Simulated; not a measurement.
**PbSe: response to strain**

Start from PbSe in the rock salt structure (space group Fm-3m, No. 225; a = 6.178 Å). Axes: x, y, z lie along the cube axes.

Strains are applied to the cell and any free atomic positions relax; under biaxial strain the out-of-plane vector relaxes too.

The values are results of r2SCAN, PAW, 500 eV (no spin-orbit coupling), not measurements.

Notes on the quantities. energy relative to the base: free energy F.

| variant | band gap | energy relative to the base | shortest interatomic distance |
|---|---|---|---|
| base | 0.66 eV | 0 meV/atom | 3.089 Å |
| biaxial strain +1.26 %, plane normal [001], relaxed out of plane | 0.73 eV | +3.8 meV/atom | 3.081 Å |
| biaxial strain −3.89 %, plane normal [111], relaxed out of plane | zero | +22 meV/atom | 3.052 Å |
| biaxial strain +0.67 %, plane normal [111], relaxed out of plane | 0.60 eV | +0.6 meV/atom | 3.096 Å |
| isotropic strain −4.54 % | 0.11 eV | +102 meV/atom | 2.949 Å |
| isotropic strain −1.99 % | 0.45 eV | +18 meV/atom | 3.027 Å |
| isotropic strain +0.29 % | 0.69 eV | +0.4 meV/atom | 3.098 Å |
| isotropic strain +0.69 % | 0.73 eV | +2.0 meV/atom | 3.110 Å |
| uniaxial strain ε_xx = −1.19 % | 0.62 eV | +1.7 meV/atom | 3.052 Å |
| tensor shear ε_yz = +0.95 % | 0.57 eV | +0.6 meV/atom | 3.089 Å |

A case with no gap was solved on a k-mesh chosen for an insulator, which is coarse for it. Spin-orbit coupling, missing from the scalar runs, can matter with Pb. Whether these cells are dynamically stable was not tested. All final runs are without spin polarisation. The zero or small gap of PbSe under biaxial strain −3.89 %, plane normal [111], relaxed out of plane and PbSe under isotropic strain −4.54 % can change with the level of theory.
